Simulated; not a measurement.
Levels about the gap of amorphous Si14Pb10O38 (62 atoms in a cell of 1151 Å³, 4.43 g/cm³; zone centre alone, so wide bands show as single levels with stretches between that a denser mesh fills), at the geometry that PBE relaxed, where it gives 0.0 GPa on a denser mesh. The participation number counts the atoms over which a state spreads; weights are charges in smoothed Voronoi cells. The levels come from a single point, so bond lengths are those of that geometry. Method of the levels: PBE, scalar-relativistic without spin-orbit coupling. Sampling: the zone centre alone; Fermi-Dirac width 0.02 eV; no spin polarisation. At PBE the levels at both edges of the gap are localised (band-tail or defect states), and the nearest spread-out levels lie 4.1 eV apart at the zone centre.

The cell was made by melting and quenching with the CHGNet potential and then relaxed with DFT. O atoms were pushed apart under 1.9 Å during the dynamics, to hinder bonds among them. The hot cell started wider than the set density and was brought back towards it in steps. It is the lowest in DFT energy of 2 quenches. It is a model cell: composition and starting density were chosen by hand, and all elements were melted together. No dispersion term was used. Its density started from a set value of 5.16 and ended at 4.43 g/cm³. The quench (nominally 260 K/ps over its main leg) was far faster than any real one, so the model tends to hold more defects than a real film. A cell of this size samples the disorder only roughly. Volume and shape were free in the relaxation.

```json
[
 {"E - E(highest filled), eV": "-0.67", "filling": "filled", "participation number": "10.5", "largest on": "O, 4 neighbours", "weight O": "0.76", "weight Pb": "0.22", "weight Si": "0.02"},
 {"E - E(highest filled), eV": "-0.64", "filling": "filled", "participation number": "12.2", "largest on": "O, 4 neighbours", "weight O": "0.78", "weight Pb": "0.20", "weight Si": "0.02"},
 {"E - E(highest filled), eV": "-0.60", "filling": "filled", "participation number": "10.4", "largest on": "O, 2 neighbours", "weight O": "0.81", "weight Pb": "0.16", "weight Si": "0.03"},
 {"E - E(highest filled), eV": "-0.46", "filling": "filled", "participation number": "3.5", "largest on": "O, 3 neighbours", "weight O": "0.85", "weight Pb": "0.13", "weight Si": "0.01"},
 {"E - E(highest filled), eV": "-0.31", "filling": "filled", "participation number": "10.4", "largest on": "O, 4 neighbours", "weight O": "0.76", "weight Pb": "0.22", "weight Si": "0.02"},
 {"E - E(highest filled), eV": "-0.11", "filling": "filled", "participation number": "8.6", "largest on": "O, 4 neighbours", "weight O": "0.71", "weight Pb": "0.28", "weight Si": "0.01"},
 {"E - E(highest filled), eV": "0.00", "filling": "filled", "participation number": "6.2", "largest on": "O, 4 neighbours", "weight O": "0.76", "weight Pb": "0.23", "weight Si": "0.01"},
 {"E - E(highest filled), eV": "2.72", "filling": "empty", "participation number": "3.3", "largest on": "Pb, 3 neighbours", "weight O": "0.34", "weight Pb": "0.64", "weight Si": "0.02"},
 {"E - E(highest filled), eV": "3.24", "filling": "empty", "participation number": "11.5", "largest on": "Pb, 5 neighbours", "weight O": "0.42", "weight Pb": "0.56", "weight Si": "0.02"},
 {"E - E(highest filled), eV": "3.46", "filling": "empty", "participation number": "14.9", "largest on": "Pb, 3 neighbours", "weight O": "0.41", "weight Pb": "0.56", "weight Si": "0.03"},
 {"E - E(highest filled), eV": "3.49", "filling": "empty", "participation number": "17.4", "largest on": "Pb, 5 neighbours", "weight O": "0.43", "weight Pb": "0.55", "weight Si": "0.02"},
 {"E - E(highest filled), eV": "3.55", "filling": "empty", "participation number": "9.8", "largest on": "Pb, 3 neighbours", "weight O": "0.42", "weight Pb": "0.56", "weight Si": "0.03"},
 {"E - E(highest filled), eV": "3.84", "filling": "empty", "participation number": "17.0", "largest on": "Pb, 4 neighbours", "weight O": "0.41", "weight Pb": "0.55", "weight Si": "0.04"},
 {"E - E(highest filled), eV": "3.91", "filling": "empty", "participation number": "19.0", "largest on": "Pb, 4 neighbours", "weight O": "0.42", "weight Pb": "0.55", "weight Si": "0.03"}
]
```

Most localised among these is the empty level at +2.72 eV, on a Pb atom, which has 3 neighbours (O 2.26 Å, O 2.37 Å, O 2.47 Å).
